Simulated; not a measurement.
Start from PbO (space group P4/nmm, No. 129; a = 4.034 Å, c = 4.995 Å; layered, stacked along the Cartesian z axis). Axes: x, y, z lie along a, b, c of the conventional cell.

Structures relaxed with PBE-D3(BJ) (PAW, no spin-orbit coupling).

Base:

Simulated powder pattern, Cu Kα1, λ = 1.54056 Å (kinematic, ideal powder, no thermal factors, no anomalous dispersion; the 8 strongest lines at most, above 2 %, up to 2θ = 90°):

| 2θ (°) | I/Imax (%) | hkl |
|---|---|---|
| 28.42 | 100 | (101) |
| 31.33 | 33 | (110) |
| 44.90 | 17 | (200) |
| 48.40 | 27 | (112) |
| 53.99 | 35 | (211) |
| 58.80 | 12 | (202) |
| 60.07 | 12 | (103) |
| 78.03 | 12 | (213) |

After one change:

Simulated powder pattern, Cu Kα1, λ = 1.54056 Å (kinematic, ideal powder, no thermal factors, no anomalous dispersion; the 8 strongest lines at most, above 2 %, up to 2θ = 90°):

| 2θ (°) | I/Imax (%) |
|---|---|
| 28.20 | 100 |
| 28.42 | 99 |
| 31.13 | 66 |
| 35.93 | 22 |
| 44.31 | 18 |
| 48.26 | 54 |
| 53.48 | 36 |
| 53.86 | 35 |

Task: Which of these changes matches the shifts?
A) biaxial strain +2.12 %, plane normal [001], relaxed out of plane
B) uniaxial strain ε_xx = +3.56 %
C) biaxial strain +0.81 %, plane normal [001], relaxed out of plane
D) uniaxial strain ε_yy = +1.27 %

Result: D, uniaxial strain ε_yy = +1.27 %. Its volume per atom is 20.58 Å³ against 20.32 Å³, and its space group is Pmmn (No. 59).

Whether these cells are dynamically stable was not tested. The D3 term's C6 switches between coordination references near this geometry, which can add small steps to energies.
